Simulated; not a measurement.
# MgSe, response to strain

Start from MgSe in the rock salt structure (space group Fm-3m, No. 225).

MgSe is modelled in the cubic space group Fm-3m (No. 225), the rock salt structure, Pearson symbol cF8. Lattice parameters: a = 5.472 Å, b = 5.472 Å, c = 5.472 Å, α = 90.00°, β = 90.00°, γ = 90.00°. Se on 4a has 6 Mg at 2.736 Å (octahedral). Mg on 4b is coordinated by 6 Se at 2.736 Å (octahedral). (Neighbours: up to the widest gap in distance over summed covalent radii, below 1.35, at either atom; cation-cation and far metal-metal contacts left out.)
(The calculation used a cell of 2 atoms; values per cell refer to that cell.)

Strains are applied to the cell and any free atomic positions relax.

The values are results of plane-wave PAW DFT at the r2SCAN level (unnamed code 500 eV), spin-orbit coupling left out, not measurements.

```
isotropic strain (%)  band gap (eV)
--------------------  -------------
-5.01                          2.74
0                              2.48
1.8                            2.38
1.87                              ?
2.47                           2.35
5.07                           2.21
```

**Question.** Fit E_g = E₀ + Dε (ε in %) to the rows shown and predict the withheld row.

**Answer.** Least squares on the printed values gives E₀ = 2.48 eV, D = -52.6 meV per % of strain (largest residual 0.00 eV); this predicts 2.38 eV, and the run gives 2.38 eV, in agreement.

Whether these cells are dynamically stable was not tested.
